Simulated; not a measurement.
Start of a relaxation of AlC (hypothetical rock salt crystal, 40-atom cell; the known aluminium carbide is Al4C3), prepared with a machine-learned potential:

```yaml
crystal:
  lattice:
    - [-4.31841, 2.15899, -6.47731]
    - [4.31841, 6.47701, 2.15911]
    - [4.31836, -6.47699, -2.15908]
  atoms:
    - { symbol: Al, position: [0.80016, 0.09917, 0.70049] }
    - { symbol: Al, position: [0.89933, 0.54932, 0.85071] }
    - { symbol: Al, position: [0.49935, 0.24943, 0.75071] }
    - { symbol: Al, position: [0.59986, 0.69917, 0.90022] }
    - { symbol: Al, position: [0.20022, 0.39970, 0.79918] }
    - { symbol: Al, position: [0.30007, 0.84996, 0.95062] }
    - { symbol: Al, position: [0.89932, 0.04935, 0.35072] }
    - { symbol: Al, position: [0.59985, 0.19915, 0.40027] }
    - { symbol: Al, position: [0.70000, 0.64984, 0.55092] }
    - { symbol: Al, position: [0.30007, 0.34998, 0.45064] }
    - { symbol: Al, position: [0.39883, 0.79895, 0.59937] }
    - { symbol: Al, position: [0.99925, 0.49900, 0.49972] }
    - { symbol: Al, position: [0.09973, 0.94972, 0.65057] }
    - { symbol: Al, position: [0.69999, 0.14982, 0.05090] }
    - { symbol: Al, position: [0.80014, 0.59917, 0.20049] }
    - { symbol: Al, position: [0.39890, 0.29894, 0.09944] }
    - { symbol: Al, position: [0.49933, 0.74941, 0.25068] }
    - { symbol: Al, position: [0.99925, 0.99898, 0.99972] }
    - { symbol: Al, position: [0.09977, 0.44968, 0.15057] }
    - { symbol: Al, position: [0.20022, 0.89969, 0.29918] }
    - { symbol: C, position: [0.59980, 0.44993, 0.64894] }
    - { symbol: C, position: [0.69939, 0.90094, 0.79953] }
    - { symbol: C, position: [0.29990, 0.60117, 0.69990] }
    - { symbol: C, position: [0.40084, 0.04965, 0.85020] }
    - { symbol: C, position: [0.00135, 0.75067, 0.74985] }
    - { symbol: C, position: [0.10064, 0.20146, 0.90010] }
    - { symbol: C, position: [0.69946, 0.40098, 0.29961] }
    - { symbol: C, position: [0.40092, 0.54971, 0.35025] }
    - { symbol: C, position: [0.50046, 0.00107, 0.50054] }
    - { symbol: C, position: [0.10062, 0.70147, 0.40014] }
    - { symbol: C, position: [0.19928, 0.14859, 0.54884] }
    - { symbol: C, position: [0.80065, 0.85056, 0.44940] }
    - { symbol: C, position: [0.90087, 0.30170, 0.60011] }
    - { symbol: C, position: [0.50041, 0.50111, 0.00056] }
    - { symbol: C, position: [0.59980, 0.94991, 0.14891] }
    - { symbol: C, position: [0.19928, 0.64856, 0.04876] }
    - { symbol: C, position: [0.29984, 0.10111, 0.19987] }
    - { symbol: C, position: [0.80068, 0.35057, 0.94940] }
    - { symbol: C, position: [0.90086, 0.80171, 0.10014] }
    - { symbol: C, position: [0.00133, 0.25068, 0.24984] }
```

Method: PBE (plane waves to 420 eV, PAW). Spin–orbit coupling is left out. Its k-point mesh 5×5×5, Fermi–Dirac width 0.05 eV.

Held fixed: nothing of the cell; free forces relaxed under 0.03 eV/Å.

Q: What does it relax into, and how much energy is released?

A: The energy falls by 0.278 eV, and the end has space group Fm-3m.

```yaml
crystal:
  lattice:
    - [-4.26974, 2.13473, -6.40419]
    - [4.26971, 6.40410, 2.13472]
    - [4.26978, -6.40414, -2.13474]
  atoms:
    - { symbol: Al, position: [0.80001, 0.10002, 0.70000] }
    - { symbol: Al, position: [0.90000, 0.55000, 0.84999] }
    - { symbol: Al, position: [0.50000, 0.25000, 0.75000] }
    - { symbol: Al, position: [0.60000, 0.70001, 0.89999] }
    - { symbol: Al, position: [0.20000, 0.40001, 0.79999] }
    - { symbol: Al, position: [0.30001, 0.85001, 0.95000] }
    - { symbol: Al, position: [0.90000, 0.05000, 0.35000] }
    - { symbol: Al, position: [0.60000, 0.20001, 0.39999] }
    - { symbol: Al, position: [0.70001, 0.65002, 0.55000] }
    - { symbol: Al, position: [0.30000, 0.35001, 0.45000] }
    - { symbol: Al, position: [0.39999, 0.80000, 0.59999] }
    - { symbol: Al, position: [0.00000, 0.50000, 0.50000] }
    - { symbol: Al, position: [0.10001, 0.95001, 0.65001] }
    - { symbol: Al, position: [0.70001, 0.15002, 0.05000] }
    - { symbol: Al, position: [0.80001, 0.60002, 0.20000] }
    - { symbol: Al, position: [0.39999, 0.30000, 0.09999] }
    - { symbol: Al, position: [0.50000, 0.75000, 0.25000] }
    - { symbol: Al, position: [0.00000, 0.00000, 0.00000] }
    - { symbol: Al, position: [0.10001, 0.45001, 0.15001] }
    - { symbol: Al, position: [0.20001, 0.90001, 0.29999] }
    - { symbol: C, position: [0.60000, 0.45000, 0.65001] }
    - { symbol: C, position: [0.70000, 0.89999, 0.80001] }
    - { symbol: C, position: [0.30000, 0.60000, 0.70000] }
    - { symbol: C, position: [0.39999, 0.04999, 0.84999] }
    - { symbol: C, position: [0.99999, 0.74998, 0.75000] }
    - { symbol: C, position: [0.09999, 0.19999, 0.90000] }
    - { symbol: C, position: [0.70000, 0.39999, 0.30000] }
    - { symbol: C, position: [0.39999, 0.54999, 0.34999] }
    - { symbol: C, position: [0.50000, 0.99999, 0.50001] }
    - { symbol: C, position: [0.09999, 0.69999, 0.40000] }
    - { symbol: C, position: [0.20001, 0.15000, 0.55000] }
    - { symbol: C, position: [0.80000, 0.84999, 0.45001] }
    - { symbol: C, position: [0.89999, 0.29998, 0.60001] }
    - { symbol: C, position: [0.49999, 0.49999, 0.00000] }
    - { symbol: C, position: [0.60000, 0.95000, 0.15001] }
    - { symbol: C, position: [0.20001, 0.65000, 0.05000] }
    - { symbol: C, position: [0.30000, 0.10000, 0.20000] }
    - { symbol: C, position: [0.80000, 0.34999, 0.95001] }
    - { symbol: C, position: [0.89999, 0.79998, 0.10001] }
    - { symbol: C, position: [0.99999, 0.24998, 0.25000] }
```
